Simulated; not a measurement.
**Effect of non-magnetic on Mn3N2**

Base system: Mn$_{3}$N$_{2}$ (space group I4/mmm, No. 139; a = 2.7943 Å, c = 11.8503 Å; ferromagnetic; a cell from a computed database, its experimental status unchecked).

One thing is altered: the non-magnetic state is imposed and the cell is relaxed again.

Method: DFT with PBEsol, PAW potentials and a 420 eV plane-wave cutoff, no SOC. k-mesh 16×16×16 (Γ-centred); smearing 0.05 eV (Fermi–Dirac).

The volume per atom decreases by 0.847 Å³, from 9.25 Å³ to 8.41 Å³ and the lattice parameter a falls by 0.0588 Å to 2.736 Å. The c/a ratio drops by 0.134 (4.241 → 4.107) and the space group (of the atoms, moments ignored) is still I4/mmm (No. 139). The shortest interatomic distance increases by 0.013 Å to 1.870 Å and the energy goes up by 0.09 eV/atom. The band gap is still zero.

The magnetic state is the one reached from the starting moments; the real material's order can differ, and small cells can't hold many antiferromagnetic ones. Stability against distortions was not tested. Spin-polarised in the final run: base; the other runs are not. The non-magnetic state has a high density of states at the Fermi level, and the ferromagnetic state lies lower in energy at this level of theory.
